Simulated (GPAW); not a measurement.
**σyy against uniaxial strain in bcc W (space group 229): C12 (GPAW, PBE)**

```xyz
1
Lattice="-1.5675 1.5913 1.5913 1.5675 -1.5913 1.5913 1.5675 1.5913 -1.5913" Properties=species:S:1:pos:R:3 pbc="T T T"
W      0.0000     0.0000     0.0000
```

Method: PBE, GPAW PAW datasets PBE (gpaw-data 1.0.1) (plane waves; GPAW 25.7.0). Settings: mode = pw; ecut = 585 eV; xc = PBE; kpts = 38 38 38; mesh shift (steps) = 0 0 0; occupations.name = fermi-dirac; occupations.width = 0.05 eV; nbands = -7; convergence.density = 1e-06 e/electron; convergence.energy = 1e-06 eV/electron; symmetry.symmorphic = false; symmetry.tolerance = 0.0005; maxiter = 150. The cell above is the first row's. The rows stretch one cube axis (x) by the strain ε and hold the other two. Stress is positive in tension. In all rows the k mesh is held.

| ε (%) | σyy (GPa) |
|---|---|
| -1.5 | ? |
| -1.0 | -2.01 |
| -0.5 | -0.98 |
| 0.0 | 0.02 |
| 0.5 | 1.00 |
| 1.0 | 1.95 |
| 1.5 | 2.87 |
| 2.0 | 3.77 |

Fit σyy of the 7 rows that show it with a parabola. Least squares gives σyy = 0.022 + 1.9793·ε - 0.0529·ε². Residuals (row less fit): 0.000, 0.001, -0.002, 0.002, 0.002, -0.002, 0.001; standard error 0.002 (degrees of freedom: 4). The slope at ε = 0, 1.9793 GPa per cent, gives C12 ≈ 100 × 1.9793 = 198 GPa, for the static lattice.

Task: What does the fit predict for σyy at ε = -1.5, and how far is the calculated value from it?

Result: σyy = 0.022 + 1.9793 × (-1.5) - 0.0529 × (-1.5)² = -3.066 GPa. The calculation gives -3.06 GPa, 0.006 GPa above the prediction (0.1 % of the range of σyy in the table). The row lies outside the fitted rows, so this is an extrapolation.

Carrying the step between the two nearest rows on in a straight line would have given -3.04, off by 0.02; series whose last step already gives the withheld value aren't shown. The reference cell has the volume at which an earlier scan in this program and functional put its minimum by a fit. The unstrained cell stands at a pressure of -0.02 GPa, and the constants belong to that pressure. Spin polarisation is off. Spin-orbit coupling is off. Without a gap such slopes are sensitive to mesh and smearing. Cutoffs and mesh are single choices, not tested for convergence of this quantity. Series with a scatter that would blur these digits, or in which a gap closes, are not shown. Strain series were run only where this level's volume lies within 10 % of a first guess from the measured size.
